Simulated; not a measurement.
Band offset of GaP/GaAs (001) on GaAs by the potential line-up, from a (001) superlattice of 8 double layers of GaP and 4 of GaAs (both in the zinc blende type), in-plane lattice that of GaAs; the cell holds Ga12P8As4. Offsets are the edge of GaAs less that of GaP.

Methods: PBE (plane waves to 420 eV, PAW); r2SCAN (plane waves to 500 eV, PAW); HSE06 (plane waves to 420 eV, PAW). Geometries and values that name no level are of the first. No spin–orbit coupling; PBE gaps are too small against experiment. Its k-point mesh 8×8×1, Fermi–Dirac width 0.01 eV. HSE06 ran on meshes of its own (5×5×4); its edges and gaps are taken over the mesh and over extra points off it, mostly where PBE has its edges.

| quantity (eV) | GaP | GaAs |
|---|---|---|
| valence edge over the bulk's mean potential (HSE06) | 2.800 | 1.198 |
| conduction edge over the same (HSE06) | 4.474 | 2.193 |

In the superlattice the mean electrostatic potential energy in GaAs lies +1.725 eV against that in GaP (PBE).

Problem. Work out the offsets.

Solution. Valence: 1.198 − (2.800) + (+1.725) = +0.12 eV. Conduction: 2.193 − (4.474) + (+1.725) = -0.6 eV (to one decimal).
